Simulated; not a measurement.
## Silicon (100): free slab of 12 atomic planes, H on every dangling bond of both faces

The numbers are results of HSE06, at the PBE geometry (plane waves to 420 eV, PAW), not measurements.

Model: 28-atom slab (24 Si, 4 H), both faces 2x1 reconstructed into Si dimers with one H on each dimer atom, 2x4x1 mesh, Fermi-Dirac 0.025 eV, dipole correction, single point; on the structure that PBE left under its start's symmetry; no spin, no spin-orbit, no U.

| Property | Value |
|---|---|
| gap of the slab on its k-mesh | 1.55 eV |
| highest filled level below the top vacuum level | 5.25 eV |
| cost | about 16 core-minutes (a rough figure) |
